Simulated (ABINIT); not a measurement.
Input and output of a self-consistent single point for HfO2 (P4_2/nmc, 6 atoms in the cell) (ABINIT).

Method of the run: revPBE-D3(BJ), norm-conserving pseudopotentials (PseudoDojo nc-sr-05 PBE standard, files made for PBE) (plane waves; ABINIT 10.0.3).

```
CELL_PARAMETERS angstrom
      3.53525     0.00000     0.00000
      0.00000     3.53525     0.00000
      0.00000     0.00000     5.13876
ATOMIC_POSITIONS crystal
  Hf 0.50000 0.50000 0.50000
  Hf 0.00000 0.00000 0.00000
  O  0.00000 0.50000 0.69721
  O  0.00000 0.50000 0.19721
  O  0.50000 0.00000 0.80279
  O  0.50000 0.00000 0.30279
```

Reference input (self-consistent single point, DFT, PBEsol, plane waves, norm-conserving pseudopotentials (PseudoDojo nc-sr-04 PBEsol standard)): pseudos = [Hf.upf, O.upf]; ecut = 42 Ha; occopt = 7; tsmear = 0.00073499 Ha; ngkpt = 5 5 3; nshiftk = 1; shiftk = 0 0 0; potentials = PseudoDojo nc-sr-04 PBEsol standard; nband = 31; kptopt = 1; nstep = 50; tolvrs = 1e-12. This run's input differs from it in these lines:

```diff
@@ -1,2 +1,2 @@
-# HfO2, PseudoDojo nc-sr-04 PBEsol standard
+# HfO2, PseudoDojo nc-sr-05 PBE standard
 pp_dirpath "./"
@@ -20,2 +20,5 @@
 ecut 42 Ha
+ixc 14
+vdw_xc 7
+vdw_tol 1.0e-10
 occopt 7
```

Its files differ too (potentials: PseudoDojo nc-sr-04 PBEsol standard → PseudoDojo nc-sr-05 PBE standard).

Output, abridged:

```
--- !BeginCycle
solver: {iscf: 7, nstep: 50, nline: 4, wfoptalg: 0, }
tolerances: {tolvrs: 1.00E-12, }
...

     iter   Etot(hartree)      deltaE(h)  residm     vres2
 ETOT  1  -178.97687445838    -1.790E+02 7.734E-02 1.829E+03
 ETOT  2  -178.58601826855     3.909E-01 2.807E-02 3.018E+03
 ETOT  3  -179.59059713862    -1.005E+00 1.051E-02 3.375E+01
 ETOT  4  -179.59930315536    -8.706E-03 1.862E-02 3.172E+00
 ETOT  5  -179.59993281052    -6.297E-04 1.498E-03 1.905E-01
   [... 3 lines left out ...]
 ETOT  9  -179.59999596528    -2.861E-10 3.350E-04 8.597E-08
 ETOT 10  -179.59999596530    -1.745E-11 7.425E-04 1.527E-09
 ETOT 11  -179.59999596530     6.537E-13 2.133E-04 7.255E-11
 ETOT 12  -179.59999596530     1.478E-12 4.825E-04 4.004E-13
 At SCF step   12       vres2   =  4.00E-13 < tolvrs=  1.00E-12 =>converged.

 Cartesian components of stress tensor (hartree/bohr^3)
  sigma(1 1)= -2.93833122E-04  sigma(3 2)=  0.00000000E+00
  sigma(2 2)= -2.93833122E-04  sigma(3 1)=  0.00000000E+00
  sigma(3 3)= -2.52291083E-04  sigma(2 1)=  0.00000000E+00

 ----iterations are completed or convergence reached----

 reduced coordinates (array xred) for    6 atoms
       0.500000000000      0.500000000000      0.500000000000
       0.000000000000      0.000000000000      0.000000000000
       0.000000000000      0.500000000000      0.697210000003
       0.000000000000      0.500000000000      0.197210000003
       0.500000000000      0.000000000000      0.802789999997
       0.500000000000      0.000000000000      0.302789999997
 cartesian forces (eV/Angstrom) at end:
   [... lines left out ...]
 Fermi (or HOMO) energy (hartree) =   0.32415   Average Vxc (hartree)=  -0.44293
   [... lines left out ...]
total_energy        : -1.79599995965297E+02
total_energy_eV     : -4.88716443146615E+03
band_energy         : -1.50499132153588E+01
...

-Cartesian components of stress tensor (GPa)         [Pressure=  8.2375E+00 GPa]
- sigma(1 1)= -8.64486745E+00  sigma(3 2)=  0.00000000E+00
- sigma(2 2)= -8.64486745E+00  sigma(3 1)=  0.00000000E+00
- sigma(3 3)= -7.42265869E+00  sigma(2 1)=  0.00000000E+00

 Calculation completed.
```

The run converged in 12 iterations. Against the reference run the pressure goes from 3.71 to 8.24 GPa, the largest force goes from 0.107 to 0.171 eV/Å and the gap on the mesh goes from 4.758 to 4.974 eV.

The starting cell comes from a database of computed structures (which also holds hypothetical and non-ambient phases and stackings), without a prior relaxation at this level. Its lattice was rescaled by a random factor within 2.5 % of one. Spin-orbit coupling is off. The potentials were made for another functional than the one used. With a pressure of about 8 GPa the cell is away from its equilibrium volume at this level.

Cost on one core of a shared machine: roughly 3 min.
